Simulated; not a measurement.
Levels about the gap of amorphous Si$_{24}$O$_{48}$Co (73 atoms in a cell of 1137 Å³, 2.19 g/cm³; zone centre alone, so wide bands show as single levels with stretches between that a denser mesh fills), at the geometry that PBE relaxed, where it gives 0.0 GPa on a denser mesh. The participation number counts the atoms over which a state spreads; weights are charges in smoothed Voronoi cells. The levels come from a single point, so bond lengths are those of that geometry. Method of the levels: r2SCAN, scalar-relativistic without spin-orbit coupling. Sampling: the zone centre alone; Fermi-Dirac width 0.01 eV; collinear spin, started from moments on atoms; no Hubbard U, moments started parallel, and no other order was tried (at the end a net moment of 1.0 μB, with unpaired spins of both signs, a broken-symmetry state; no other order was tried). In the spin-polarised cell the level spacing at the Fermi energy can part levels of unlike spin. At PBE the levels at both edges of the gap are localised (band-tail or defect states), and the nearest spread-out levels lie 5.4 eV apart at the zone centre.

The cell was made by melting and quenching with the CHGNet potential and then relaxed with DFT. O atoms were pushed apart under 1.9 Å during the dynamics, to hinder bonds among them. The hot cell started wider than the set density and was brought back towards it in steps. It is the lowest in DFT energy of 2 quenches. It is a model cell: composition and starting density were chosen by hand, and all elements were melted together. No dispersion term was used. Its density started from a set value of 2.27 and ended at 2.19 g/cm³. Cooling (nominally 480 K/ps over its main leg) ran many orders faster than in experiment, which tends to leave more defects and strain. A cell of this size samples the disorder only roughly. Volume and shape were free in the relaxation.

| E - E(highest filled), eV | filling | spin | participation number | largest on | weight Co | weight O | weight Si |
|---|---|---|---|---|---|---|---|
| -1.34 | filled | dn | 2.6 | Si, 3 neighbours | 0.00 | 0.38 | 0.62 |
| -1.12 | filled | up | 1.2 | Co, 2 neighbours | 0.89 | 0.10 | 0.01 |
| -0.99 | filled | up | 1.3 | Co, 2 neighbours | 0.86 | 0.13 | 0.01 |
| -0.89 | filled | up | 1.4 | Co, 2 neighbours | 0.83 | 0.16 | 0.01 |
| -0.18 | filled | dn | 1.1 | Co, 2 neighbours | 0.94 | 0.06 | 0.01 |
| -0.13 | filled | dn | 1.3 | Co, 2 neighbours | 0.87 | 0.11 | 0.02 |
| 0.00 | filled | dn | 1.3 | Co, 2 neighbours | 0.86 | 0.12 | 0.01 |
| 1.36 | empty | up | 3.2 | Si, 3 neighbours | 0.01 | 0.41 | 0.58 |
| 2.41 | empty | dn | 2.4 | Co, 2 neighbours | 0.64 | 0.27 | 0.09 |
| 2.49 | empty | dn | 1.5 | Co, 2 neighbours | 0.81 | 0.16 | 0.03 |
| 2.59 | empty | up | 32.1 | Co, 2 neighbours | 0.11 | 0.62 | 0.27 |
| 2.71 | empty | dn | 6.0 | Co, 2 neighbours | 0.40 | 0.45 | 0.15 |
| 3.81 | empty | up | 23.4 | Co, 2 neighbours | 0.16 | 0.63 | 0.21 |
| 3.90 | empty | dn | 33.8 | Co, 2 neighbours | 0.10 | 0.70 | 0.20 |

Most localised among these is the filled level at -0.18 eV, on a Co atom, which has 2 neighbours (O 1.77 Å, O 1.95 Å).
